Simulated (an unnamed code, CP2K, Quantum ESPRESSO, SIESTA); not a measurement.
**ZrPbO₃ (P1, 5 atoms in the cell) computed with different codes at matched settings**

Self-consistent single point.

```xyz
5
Lattice="4.2089 0.0000 0.0000 0.0000 4.2089 0.0000 0.0000 0.0000 4.2089" Properties=species:S:1:pos:R:3 pbc="T T T"
Zr    -0.0180     0.0480     0.0172
Pb     2.1589     2.0852     2.1100
O      2.1090     0.0020     0.0158
O     -0.0069     2.0940    -0.0161
O     -0.0341    -0.0202     2.0821
```

Shared settings, as the unnamed code writes them: kpoints.mp_grid.grid = 5 5 5; scf.occupations.method = fermi_dirac; scf.occupations.width = 0.05 eV. Potentials and cutoffs stand in the table.

```
code                                                                                                                                 model  pressure (GPa)  largest force (eV/Å)  gap on the mesh (eV)       cutoff
----------------  ------------------------------------------------------------------------------------------------------------------------  --------------  --------------------  --------------------  -----------
Quantum ESPRESSO                                                                       LDA (PZ), GBRV 1.5 ultrasoft (LDA) pseudopotentials          -10.75                 0.545                 2.668        40 Ry
unnamed                                                                                                LDA (PW92), PAW files made with PBE          -11.25                 0.529                 2.669      default
SIESTA            LDA PW92, numerical atomic orbitals TZP, PseudoDojo LDA standard norm-conserving potentials (rewritten from UPF to PSML)          -10.15                 0.601                 2.621  grid 350 Ry
CP2K                                                  LDA (Pade form), GPW, DZVP-MOLOPT-SR-GTH basis, GTH-PADE potentials (GTH_POTENTIALS)          -11.13                 0.515                 2.501  grid 500 Ry
```

Size of the force on each atom (eV/Å): Sizes of forces hide their directions.

```json
[
 {"code": "Quantum ESPRESSO", "Zr1": "0.545", "Pb2": "0.169", "O3": "0.241", "O4": "0.299", "O5": "0.350"},
 {"code": "unnamed code", "Zr1": "0.529", "Pb2": "0.168", "O3": "0.235", "O4": "0.286", "O5": "0.340"},
 {"code": "SIESTA", "Zr1": "0.601", "Pb2": "0.163", "O3": "0.263", "O4": "0.352", "O5": "0.379"},
 {"code": "CP2K", "Zr1": "0.515", "Pb2": "0.171", "O3": "0.254", "O4": "0.287", "O5": "0.350"}
]
```

Gaps are read on the mesh.

On the unnamed code's run: spin-orbit coupling is off.

The spread over the programs that give each value: pressure within 1.10 GPa; largest force within 0.086 eV/Å; gap on the mesh within 0.168 eV.

SIESTA and CP2K use small atom-centred bases, whose incompleteness enters pressures, forces and empty levels differently from a plane-wave cutoff. The unnamed code's pressure is given at a fixed set of plane waves, as the other plane-wave codes print theirs; with its correction for the finite basis it is -10.84 GPa (the shift of 0.42 GPa shows how far the cutoff is from converged). The same LDA comes in different parametrisations, which differ slightly. In the gap, CP2K (by 0.167) lies more than 0.12 eV from the median of the plane-wave programs.

The starting cell comes from a database of computed structures (which also holds hypothetical and non-ambient phases and stackings), without a prior relaxation at this level. Its atoms were displaced at random from the sites of space group no. 221.

Keys are those of the unnamed code.
